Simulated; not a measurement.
Unnamed-code run on a (100) slab of Ti3Al (cut from a parent of space group no. 194; 16 atoms in the cell): self-consistent single point.

Method: PBE, PAW files (plane waves; the unnamed code).

```
AlTi3
1.0
    4.67361     0.00000     0.00000
    0.00000     5.80115     0.00000
    0.00000     0.00000    22.26190
Ti Al
12 4
Direct
  0.25000   0.24485   0.46197
  0.75000   0.25515   0.31444
  0.75000   0.74485   0.31444
  0.25000   0.75515   0.46197
  0.25000   0.00000   0.35247
  0.75000   0.50000   0.42394
  0.25000   0.74485   0.68556
  0.75000   0.75515   0.53804
  0.75000   0.24485   0.53804
  0.25000   0.25515   0.68556
  0.25000   0.50000   0.57607
  0.75000   0.00000   0.64753
  0.25000   0.50000   0.35094
  0.75000   0.00000   0.42547
  0.25000   0.00000   0.57453
  0.75000   0.50000   0.64906
```

Reference input (self-consistent single point, DFT, PBE, plane waves, PAW files): basis.ecutwfc = 420 eV; kpoints.mp_grid.grid = 9 7 1; hamiltonian.xc = pbe; hamiltonian.pseudopotentials = {kind: paw} (the program's default PAW files); scf.occupations.method = fermi_dirac; scf.occupations.width = 0.1 eV. This run's input differs from it in these lines:

Unnamed-code input:
```diff
@@ -30,3 +30,3 @@
 scf:
-  occupations: { method: fermi_dirac, width: 0.1 }
+  occupations: { method: fermi_dirac, width: 0.05 }
 output:
```

The program printed (abridged):

```
SCF iter   1: F=—  HF=-32154.699685 eV  |F-HF|=—  |Δ(HF+E_count)|=         —  Δρ=5.34e-2  dr2=1.94e2  ethr=3.10e-3  ⟨swp⟩=11.2  Hψ=9471  notcnv=0
all-band conjugate gradients solve this SCF's bands
preconditioner: auto → LDOS
SCF iter   2: F=—  HF=-32158.531468 eV  |F-HF|=—  |Δ(HF+E_count)|=    3.83e0  Δρ=1.03e-1  dr2=5.88e2  ethr=3.10e-3  ⟨swp⟩=14.2  Hψ=13265  notcnv=0  defer=3  recentre
   [... lines left out ...]
SCF iter  11: F=—  HF=-32143.468469 eV  |F-HF|=—  |Δ(HF+E_count)|=   4.76e-4  Δρ=2.68e-5  dr2=3.07e-6  ethr=4.02e-8  ⟨swp⟩=2.0  Hψ=2237  notcnv=0
SCF iter  12: F=—  HF=-32143.468477 eV  |F-HF|=—  |Δ(HF+E_count)|=   7.51e-6  Δρ=1.08e-5  dr2=4.64e-7  ethr=1.97e-9  ⟨swp⟩=3.0  Hψ=2739  notcnv=0
SCF iter  13: F=—  HF=-32143.468478 eV  |F-HF|=—  |Δ(HF+E_count)|=   1.40e-6  Δρ=4.86e-6  dr2=1.46e-7  ethr=6.41e-11  ⟨swp⟩=16.9  Hψ=10274  notcnv=0
SCF iter  14: F=-32143.468479 eV  HF=-32143.468479 eV  |F-HF|=5.65e-9  |Δ(HF+E_count)|=   1.44e-7  Δρ=1.61e-6  dr2=2.03e-8  ethr=6.41e-11  ⟨swp⟩=5.5  Hψ=6175  notcnv=0
SCF 1 converged in 14 iterations: F = -32143.468479 eV  dr2 = 2.03e-8
Free energy (F): -32143.468479 eV
Internal energy: -32143.290527 eV  (E = F + TS)
E sigma→0 (E₀):  -32143.379503 eV
Entropy (-TS):   -0.177952 eV (-11.122 meV/atom)
Fermi energy:    3.596306 eV
--- Forces (eV/Å), atoms counted from 1 ---
  atom   1  Ti    -0.00000000    -0.06985768    -0.08603394
  atom   2  Ti     0.00000000    -0.31284289     0.49669191
  atom   3  Ti     0.00000000     0.31284289     0.49669191
  atom   4  Ti    -0.00000000     0.06985768    -0.08603394
  atom   5  Ti     0.00000000     0.00000000     0.16274398
  atom   6  Ti     0.00000000     0.00000000    -0.33721865
  atom   7  Ti     0.00000000     0.31284289    -0.49669191
  atom   8  Ti    -0.00000000     0.06985768     0.08603394
   [... lines left out ...]
  atom  16  Al     0.00000000     0.00000000     0.41989944
--- Stress (GPa, compression-positive) ---
       -2.568372       0.000000       0.000000
        0.000000      -2.258951       0.000000
        0.000000       0.000000      -1.142087
  P = ⅓ Tr σ = -1.9898 GPa (-19.898 kbar)
  The stress holds the Pulay correction. Without it, at fixed plane waves, as pw.x and ABINIT print it: P = -2.0069 GPa
```

The run converged in 14 iterations. Against the reference run the free energy goes up by 16.3 meV/atom and the largest force moves little (0.584 to 0.587 eV/Å).

The starting cell comes from a database of computed structures (which also holds hypothetical and non-ambient phases and stackings), without a prior relaxation at this level. The slab is cut from that crystal, and its faces are unrelaxed. Its lattice was rescaled in the plane by a random factor within 2.5 % of one. Spin polarisation is off.

Cost on one core of a shared machine: roughly 70 s.
